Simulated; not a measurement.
Take K$_{2}$S in the anti-fluorite structure (space group Fm-3m, No. 225) as the base.

```
K2S
1.0
    0.00000     3.73098     3.73098
    3.73098     0.00000     3.73098
    3.73098     3.73098     0.00000
K S
2 1
Direct
  0.25000   0.25000   0.25000
  0.75000   0.75000   0.75000
  0.00000   0.00000   0.00000
```

Cartesian axes are those of the cell as printed.

The values are results of PBE (PAW; 420 eV plane waves; no SOC), not measurements.

Strains are applied to the cell and any free atomic positions relax.

One change was made to it. Results:

```json
[
 {"quantity": "band gap", "base": "2.32 eV", "after": "2.31 eV"},
 {"quantity": "shortest interatomic distance", "base": "3.231 Å", "after": "3.218 Å"}
]
```

### Question
Name the change that was made.
A) tensor shear ε_xy = +0.86 %
B) tensor shear ε_xy = +2.00 %
C) tensor shear ε_xy = +1.71 %

### Answer
A, tensor shear ε_xy = +0.86 %. For comparison, the shortest interatomic distance in the other runs: tensor shear ε_xy = +2.00 % gives 3.200 Å; tensor shear ε_xy = +1.71 % gives 3.205 Å.

Stability against distortions was not tested.
